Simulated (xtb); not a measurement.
xtb 6.7.1, GFN2-xTB: Si(H)(OH)(SiMe3)2 (C[Si](C)(C)[SiH](O)[Si](C)(C)C), 30 atoms. The geometry is a generated start, not checked to be a minimum at this level.

```json
{
 "method": "GFN2-xTB",
 "--acc": "1 (default)",
 "--etemp (K)": "300 (default)",
 "detailed input (--input)": "none: ANC optimiser, Lindh (1995) Hessian, microcycle=20, maxdispl=1.0, hlow=0.01 (default)",
 "basis_functions": "78",
 "valence_electrons": "62"
}
```

```xyz
30

Si     0.0445     1.1871    -0.6759
O      0.1845     1.3279    -2.3085
Si     1.9755     0.1763     0.1818
C      3.6113     0.8495    -0.5539
C      2.0653     0.3693     2.0794
C      1.9435    -1.7109    -0.1673
Si    -1.9772     0.1233    -0.1669
C     -2.0221    -0.3473     1.6846
C     -2.1643    -1.5156    -1.1508
C     -3.5364     1.1710    -0.5361
H     -0.0012     2.6288    -0.3833
H      0.2541     0.5714    -2.8816
H      3.7138     1.9129    -0.3596
H      3.6352     0.7140    -1.6310
H      4.4867     0.3531    -0.1404
H      1.2003    -0.0783     2.5577
H      2.0966     1.4130     2.3748
H      2.9489    -0.1123     2.4875
H      1.1096    -2.1854     0.3423
H      2.8517    -2.1996     0.1744
H      1.8412    -1.9244    -1.2279
H     -1.2545    -1.0765     1.9259
H     -2.9789    -0.7802     1.9619
H     -1.8599     0.5183     2.3190
H     -3.0806    -2.0396    -0.8931
H     -1.3367    -2.1895    -0.9477
H     -2.1847    -1.3366    -2.2226
H     -3.5725     1.4597    -1.5827
H     -3.5376     2.0849     0.0512
H     -4.4556     0.6358    -0.3112
```

The structure is relaxed from this start with --opt LEVEL for the levels crude, sloppy, loose, lax, normal, tight, vtight, extreme, once each. Up to the end of the extreme run atoms move by at most 0.21 Å along an axis.

Task: Choose the cheapest level whose final energy lies within 1 meV of that of extreme.

Result: tight: 22 cycles against 44, ending 0.22 meV above.

```tsv
level	cycles	energy above the extreme run (meV)	gradient norm (eV/Å)
crude	1	3.2	0.077
sloppy	1	3.2	0.077
loose	1	3.2	0.077
lax	1	3.2	0.077
normal	9	1.3	0.027
tight	22	0.22	0.0072
vtight	44	under 0.01	0.0015
extreme	44	—	0.0015
```
